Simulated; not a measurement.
Defect: interstitial Al in zinc-blende AlSb, charge state +1. The step: a direct jump of one Al atom; the atom moves 2.62 Å along (0.24, 0.24, 0.24) of the unit cell; the moving atom starts with neighbours 3 Al at 2.80, Al at 2.82; 3 Sb at 3.11, 3 Sb at 3.16 Å and ends with 3 Al at 3.12, 3 Al at 3.19; 3 Sb at 2.80, Sb at 2.85 Å. DFT values are from the program (plane-wave PAW, 420 eV unless said) in a cell of 64 host sites, spin-restricted, static, with no finite-size correction. The charge state is imposed; whether it is stable for some Fermi level was not computed. Sites that were not tried may lie lower. For the PBE band: the saddle point's order was not checked, and it lies on a symmetry element of the cell, where a band can be held.

```
Level                                                                    Forward barrier (eV)  Cost of the band or of the saddle's single point
-----------------------------------------------------------------------  --------------------  ------------------------------------------------
CHGNet universal potential (has no charge state), its own band                           0.13                                                 -
PBE, one k-point at (0.250, 0.250, 0.250), band relaxed                                  1.03            about 40 core-minutes (a rough figure)
PBE, a 2×2×2 k-point mesh shifted by half a step, same geometries                        1.27                    around 10 core-minutes (rough)
r2SCAN at 500 eV, one k-point at (0.250, 0.250, 0.250), same geometries                     …                     around 5 core-minutes (rough)
```

Problem. What belongs in the gaps?

Solution. 
- r2SCAN at 500 eV, one k-point at (0.250, 0.250, 0.250), same geometries, Forward barrier (eV): 1.06

The program is a first-principles code.
